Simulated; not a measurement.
Starting structure for a constructed model of the (111)B surface of zinc-blende BN, N-terminated, 2x2 N adatom at T1 (bottom of the slab: 3 H on 4 bottom sites).

```
CELL_PARAMETERS angstrom
      5.12629     0.00000     0.00000
     -2.56315     4.43950     0.00000
      0.00000     0.00000    28.00000
ATOMIC_POSITIONS crystal
  B  0.33333 0.16667 0.33564
  B  0.83333 0.16667 0.33564
  B  0.33333 0.66667 0.33564
  B  0.83333 0.66667 0.33564
  N  0.16667 0.33333 0.35432
  N  0.66667 0.33333 0.35432
  N  0.16667 0.83333 0.35432
  N  0.66667 0.83333 0.35432
  B  0.16667 0.33333 0.41038
  B  0.66667 0.33333 0.41038
  B  0.16667 0.83333 0.41038
  B  0.66667 0.83333 0.41038
  N  0.00000 0.00000 0.42906
  N  0.50000 0.00000 0.42906
  N  0.00000 0.50000 0.42906
  N  0.50000 0.50000 0.42906
  B  0.00000 0.00000 0.48512
  B  0.50000 0.00000 0.48512
  B  0.00000 0.50000 0.48512
  B  0.50000 0.50000 0.48512
  N  0.33333 0.16667 0.50381
  N  0.83333 0.16667 0.50381
  N  0.33333 0.66667 0.50381
  N  0.83333 0.66667 0.50381
  B  0.33333 0.16667 0.55986
  B  0.83333 0.16667 0.55986
  B  0.33333 0.66667 0.55986
  B  0.83333 0.66667 0.55986
  N  0.16667 0.33333 0.57855
  N  0.66667 0.33333 0.57855
  N  0.16667 0.83333 0.57855
  N  0.66667 0.83333 0.57855
  B  0.16667 0.33333 0.63461
  B  0.66667 0.33333 0.63461
  B  0.16667 0.83333 0.63461
  B  0.66667 0.83333 0.63461
  N  0.00000 0.00000 0.65329
  N  0.50000 0.00000 0.65329
  N  0.00000 0.50000 0.65329
  N  0.50000 0.50000 0.65329
  H  0.33333 0.16667 0.29242
  H  0.83333 0.16667 0.29242
  H  0.33333 0.66667 0.29242
  N  0.00000 0.00000 0.70758
```

Level of theory: PBE (plane waves to 420 eV, PAW).

Slab: 44 atoms, 11.6 Å thick at the start with caps and adatoms (thin: gaps and levels are the slab's own); k 5x5x1, smearing 0.025 eV, dipole-corrected; 8 atoms held, the rest relaxed; start symmetry kept, larger cells not searched; no spin, no spin-orbit, no U. Held atoms (counted from 1): 9, 10, 11, 12, 13, 14, 15, 16.

**Question.** Which atoms move most when this structure relaxes, how far, and what energy is gained?

**Answer.** the energy falls by 5.69 eV; 3 B–N bonds broke; N2 came loose. In PBE it is, or lies within 0.01 eV a 1x1 cell of, the lowest of the 3 structures of its composition computed so far; subsurface sites and larger cells were not tried. Moves over a fifth of the largest (Å, atoms counted from 1):

```
atom    Δx    Δy    Δz
----  ----  ----  ----
N37   0.00  0.00  2.70
N44   0.00  0.00  2.28
```

Path of the relaxation:

| step | E − E_final (eV) |
|---|---|
| 1 | 5.694 |
| 4 | 2.426 |
| 6 | 1.481 |
| 9 | 0.526 |
| 11 | 0.265 |
| 14 | 0.056 |
| 16 | 0.008 |
| 19 | 0.000 |
